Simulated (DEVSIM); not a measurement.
System: TiN/La2O3/p-Ge capacitor, at 300 K.

Layer 1 from the left is La2O3, thickness (nm) 2.60. Layer 2 from the left is Ge, thickness (nm) 1000, Na (cm⁻³) 3.3e17.

Metal gate on the left, work function 4.7 eV. Fixed charge at the semiconductor interface -1.11e13 cm⁻² (in units of +e); interface traps 5.5e10 cm⁻² eV⁻¹, uniform in energy, neutral level at 0.3 of the gap above the valence band.

This is a model device: material constants are rounded textbook-type values typed into the input, and sizes, dopings and lifetimes were drawn at random. Values at 300 K.

La2O3: gap (eV) 5.8, affinity (eV) 1.8, permittivity 27. Ge: gap (eV) 0.664, affinity (eV) 4, permittivity 16, Nc (cm⁻³) 1.04e19, Nv (cm⁻³) 6e18.

Simulated with DEVSIM: 1D Poisson equation in equilibrium, Boltzmann statistics, complete ionisation; no quantum confinement or tunnelling. Metal contacts follow the ideal Schottky-Mott rule: no Fermi-level pinning, no interface dipoles.

Q: What does the simulation give for the threshold voltage (band bending 2φF), the minimum of the low-frequency capacitance?

A: threshold voltage (band bending 2φF) 0.84 V; minimum of the low-frequency capacitance 0.319 μF/cm².
